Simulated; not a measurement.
MoSi2: response to strain

Start from MoSi$_{2}$ (space group I4/mmm, No. 139; a = 3.217 Å, c = 7.875 Å; relaxed with 0.1 eV smearing). Axes: x, y, z lie along a, b, c of the conventional cell.

Strains are applied to the cell and any free atomic positions relax; under biaxial strain the out-of-plane vector relaxes too.

Level of theory: PBE (PAW; 420 eV plane waves; scalar-relativistic without spin-orbit coupling).

Candidates:
(a) uniaxial strain ε_xx = +2.38 %
(b) isotropic strain −0.81 %
(c) biaxial strain +0.99 %, plane normal [001]

Notes on the quantities. energy relative to the base: free energy F.

Task: Order them by energy relative to the base, lowest first.

Result: (c) biaxial strain +0.99 %, plane normal [001] (+3.8 meV/atom), (b) isotropic strain −0.81 % (+5.3 meV/atom), (a) uniaxial strain ε_xx = +2.38 % (+9.0 meV/atom)

No phonon test of stability was made. All final runs are without spin polarisation.
